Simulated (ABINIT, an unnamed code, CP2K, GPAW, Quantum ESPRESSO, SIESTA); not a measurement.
**CdSe (P6_3mc, 8 atoms in the cell) computed with different codes at matched settings**

Self-consistent single point.

```
CELL_PARAMETERS angstrom
      4.36315     0.00000     0.00000
     -2.18157     3.77860     0.00000
      0.00000     0.00000    14.28382
ATOMIC_POSITIONS crystal
  Cd 0.00000 0.00000 0.00000
  Cd 0.00000 0.00000 0.50000
  Cd 0.66667 0.33333 0.75018
  Cd 0.33333 0.66667 0.25018
  Se 0.00000 0.00000 0.81216
  Se 0.00000 0.00000 0.31216
  Se 0.66667 0.33333 0.56329
  Se 0.33333 0.66667 0.06329
```

Shared settings, as the unnamed code writes them: kpoints.mp_grid.grid = 4 4 1; scf.occupations.method = gaussian; scf.occupations.width = 0.136 eV. Potentials and cutoffs stand in the table.

```json
[
 {"code": "Quantum ESPRESSO", "model": "LDA (PZ), GBRV 1.5 ultrasoft (LDA) pseudopotentials", "pressure (GPa)": "-3.82", "largest force (eV/Å)": "0.085", "cutoff": "40 Ry"},
 {"code": "SIESTA", "model": "LDA PW92, numerical atomic orbitals DZP, PseudoDojo LDA standard norm-conserving potentials (rewritten from UPF to PSML)", "pressure (GPa)": "-3.82", "largest force (eV/Å)": "0.092", "cutoff": "grid 350 Ry"},
 {"code": "GPAW", "model": "LDA (Perdew-Wang 92), GPAW PAW datasets LDA (gpaw-data 1.0.1)", "pressure (GPa)": "-3.99", "largest force (eV/Å)": "0.082", "cutoff": "600 eV"},
 {"code": "ABINIT", "model": "LDA (PW92), PAW (JTH v2.0 LDA PAW)", "pressure (GPa)": "-3.84", "largest force (eV/Å)": "0.084", "cutoff": "544 eV"},
 {"code": "unnamed code", "model": "LDA (PW92), default PAW files made with PBE", "pressure (GPa)": "-3.85", "largest force (eV/Å)": "0.083", "cutoff": "420 eV"},
 {"code": "CP2K", "model": "LDA (Pade form), GPW, DZVP-MOLOPT-SR-GTH basis, GTH-PADE potentials (GTH_POTENTIALS)", "pressure (GPa)": "-3.07", "largest force (eV/Å)": "0.089", "cutoff": "grid 500 Ry"}
]
```

Size of the force on each atom (eV/Å): Sizes of forces hide their directions.

```json
[
 {"code": "Quantum ESPRESSO", "Cd1": "0.015", "Cd2": "0.015", "Cd3": "0.006", "Cd4": "0.006", "Se5": "0.085", "Se6": "0.085", "Se7": "0.064", "Se8": "0.064"},
 {"code": "SIESTA", "Cd1": "0.001", "Cd2": "0.001", "Cd3": "0.026", "Cd4": "0.026", "Se5": "0.092", "Se6": "0.092", "Se7": "0.063", "Se8": "0.063"},
 {"code": "GPAW", "Cd1": "0.012", "Cd2": "0.012", "Cd3": "0.005", "Cd4": "0.005", "Se5": "0.082", "Se6": "0.082", "Se7": "0.067", "Se8": "0.067"},
 {"code": "ABINIT", "Cd1": "0.013", "Cd2": "0.013", "Cd3": "0.007", "Cd4": "0.007", "Se5": "0.084", "Se6": "0.084", "Se7": "0.064", "Se8": "0.064"},
 {"code": "unnamed code", "Cd1": "0.013", "Cd2": "0.013", "Cd3": "0.006", "Cd4": "0.006", "Se5": "0.083", "Se6": "0.083", "Se7": "0.064", "Se8": "0.064"},
 {"code": "CP2K", "Cd1": "0.022", "Cd2": "0.022", "Cd3": "0.005", "Cd4": "0.005", "Se5": "0.089", "Se6": "0.089", "Se7": "0.062", "Se8": "0.062"}
]
```

The spread over the programs that give each value: pressure within 0.92 GPa; largest force within 0.010 eV/Å.

SIESTA and CP2K use small atom-centred bases, whose incompleteness enters pressures, forces and empty levels differently from a plane-wave cutoff. The unnamed code's pressure is given at a fixed set of plane waves, as the other plane-wave codes print theirs. The same LDA comes in different parametrisations, which differ slightly.

The shared mesh is coarse (it stands for a supercell whose shortest vector is 14 Å), so the values are not converged in it.

The starting cell was generated: these elements placed on a structure prototype, without a prior relaxation; it need not be a known phase or ordering of this composition.

Left out of this page: Elk (not drawn, or without a comparable value).

Keys are those of the unnamed code.
